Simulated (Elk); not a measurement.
Elk run on CsBr (Pm-3m, 2 atoms in the cell): self-consistent single point.

Method: PBE, all-electron FP-LAPW, Elk's shipped species files, default APW+lo basis in Elk.

The change in words: lattice scaled by 0.98. Reference geometry:
```yaml
crystal:
  lattice:
    - [4.33816, 0.00000, 0.00000]
    - [0.00000, 4.33816, 0.00000]
    - [0.00000, 0.00000, 4.33816]
  atoms:
    - { symbol: Cs, position: [0.00000, 0.00000, 0.00000] }
    - { symbol: Br, position: [0.50000, 0.50000, 0.50000] }
```

Reference input (self-consistent single point, DFT, PBE, all-electron FP-LAPW, Elk's shipped species files, default APW+lo basis): xctype = 20; stype = 0; swidth = 0.0001 Ha; ngridk = 6 6 6; maxscl = 100. This run's input differs from it in these lines:

```diff
@@ -16,5 +16,5 @@
 avec
-    8.1979418437    0.0000000000    0.0000000000
-    0.0000000000    8.1979418437    0.0000000000
-    0.0000000000    0.0000000000    8.1979418437
+    8.0339835360    0.0000000000    0.0000000000
+    0.0000000000    8.0339835360    0.0000000000
+    0.0000000000    0.0000000000    8.0339835360
```

The program printed (abridged):

```
│ Self-consistent loop started │
│ Loop number : 1 │
 total energy                :     -10405.3970038
│ Loop number : 2 │
 total energy                :     -10405.3514783
RMS change in Kohn-Sham potential (target) :   0.1519601181     (  0.1000000000E-05)
Absolute change in total energy (target)   :   0.4552550661E-01 (  0.1000000000E-03)
│ Loop number : 3 │
 total energy                :     -10404.8978076
RMS change in Kohn-Sham potential (target) :   0.1418358944     (  0.1000000000E-05)
Absolute change in total energy (target)   :   0.4650520619     (  0.1000000000E-03)
│ Loop number : 4 │
   [... lines left out ...]
Absolute change in total energy (target)   :    11.65418435     (  0.1000000000E-03)
│ Loop number : 98 │
 total energy                :     -10415.2479002
RMS change in Kohn-Sham potential (target) :   0.2856189088     (  0.1000000000E-05)
Absolute change in total energy (target)   :    28.23909443     (  0.1000000000E-03)
│ Loop number : 99 │
 total energy                :     -10395.6844230
RMS change in Kohn-Sham potential (target) :   0.2409856901E-01 (  0.1000000000E-05)
Absolute change in total energy (target)   :    12.50370366     (  0.1000000000E-03)
│ Loop number : 100 │
Reached self-consistent loops maximum

Energies :
 Fermi                       :     0.639913168227E-01
 total energy                :     -10388.9607439

Density of states at Fermi energy :   0.8420459048E-05
 (states/Hartree/unit cell)

Estimated indirect band gap :   0.1714886231
 from k-point      1 to k-point      1
Estimated direct band gap   :   0.1714886231
 at k-point      1

Charges :
 core                        :    54.00000000
 valence                     :    36.00000000
 interstitial                :    3.524963404
 muffin-tins (core leakage)
  species :    1 (Cs)
   atom    1                 :    52.96675572     (  0.1219579162E-04)
  species :    2 (Br)
   atom    1                 :    33.50828087     (  0.2315877448E-04)
 total in muffin-tins        :    86.47503660
 total calculated charge     :    89.98655647
 total charge                :    90.00000000
 error                       :   0.1344353114E-01

│ Self-consistent loop stopped │
```

The run ended unconverged after 100 iterations. Its total energy still jumped by many hartree from one loop to the next, so the final energy, Fermi level, gap and charges are no properties of CsBr. Elk also warned of an eigenvalue far below the lowest linearisation energy, a sign of a spurious state. The reference cell converged in 15 iterations with the same settings, so this is a numerical failure and not an effect of compression on the material.

The starting cell comes from a database of computed structures (which also holds hypothetical and non-ambient phases and stackings), without a prior relaxation at this level. Its lattice was rescaled by a random factor within 2.5 % of one. For this run, on top of that: lattice scaled by 0.98. Values depend on the basis (sphere radii, cutoffs, local orbitals), which need not be converged.

Cost on one core of a shared machine: roughly 60 s.
